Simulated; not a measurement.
The parent structure is SnTe in the rock salt structure (space group Fm-3m, No. 225).

```
CELL_PARAMETERS angstrom
      0.00000     3.20463     3.20463
      3.20463     0.00000     3.20463
      3.20463     3.20463     0.00000
ATOMIC_POSITIONS crystal
  Te 0.00000 0.00000 0.00000
  Sn 0.50000 0.50000 0.50000
```

Cartesian axes are those of the cell as printed.

All numbers come from PBE (PAW, spin-orbit coupling left out), earlier PAW set.

Before the change:

```
Item                                Value
-----------------------------  ----------
Shortest interatomic distance  6.056 bohr
```

It is then changed as follows: tensile biaxial strain of 0.51 % in the plane normal to [001], as in epitaxy on a mismatched substrate; the out-of-plane cell vector and the atoms relax.

Task: Predict the new energy relative to the base.

Result: The energy goes up by 0.6 meV/atom.

Task: Predict the new out-of-plane strain.

Result: The out-of-plane strain amounts to -0.02 %.

Task: Predict the new shortest interatomic distance.

Result: The shortest interatomic distance hardly moves (6.056 bohr against 6.054 bohr).

Stability against distortions was not tested.
